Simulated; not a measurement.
## Bare SnTe wire along [100], square section, 8 atoms a period

Levels: PBE (plane waves to 420 eV, PAW); the program with PBE with spin-orbit coupling; r2SCAN (plane waves to 500 eV, PAW); the program with HSE06. Unmarked values and the geometry are of the first. Mesh 1×1×6. No spin polarisation. One-dimensional cell, images about 11 Å apart. An idealised model, cut from the bulk lattice. Symmetry and one short period hold its shape; lower forms weren't sought. Values not marked SOC lack spin–orbit coupling. On relaxing, bonds broke or formed, so the name tells the start alone. HSE06 ran on a 1×1×3 mesh and at PBE's edge points. Buckling under compression is shut out by symmetry and the short period.

* **period along the axis (8 atoms)**: 6.494 Å
* **largest distance between nuclei across the axis**: 4.43 Å
* **PBE gap**: 1.14 eV, direct at the zone edge
* **electron mass along the axis (PBE)**: 0.049 mₑ
* **hole mass along the axis (PBE)**: 0.060 mₑ
* **valence and conduction edges under the vacuum level (PBE)**: 4.40 and 3.26 eV
* **PBE+SOC gap at this geometry**: 1.12 eV
* **r2SCAN gap at this geometry**: 1.33 eV
* **HSE06 gap at this geometry**: 1.54 eV
* **axial stiffness dF/dε**: 40 nN

```yaml
crystal:
  lattice:
    - [14.50000, 0.00000, 0.00000]
    - [0.00000, 14.50000, 0.00000]
    - [0.00000, 0.00000, 6.49392]
  atoms:
    - { symbol: Sn, position: [0.40460, 0.40460, 0.00000] }
    - { symbol: Te, position: [0.39210, 0.39210, 0.50000] }
    - { symbol: Te, position: [0.39210, 0.60790, 0.00000] }
    - { symbol: Sn, position: [0.40460, 0.59540, 0.50000] }
    - { symbol: Te, position: [0.60790, 0.39210, 0.00000] }
    - { symbol: Sn, position: [0.59540, 0.40460, 0.50000] }
    - { symbol: Sn, position: [0.59540, 0.59540, 0.00000] }
    - { symbol: Te, position: [0.60790, 0.60790, 0.50000] }
```
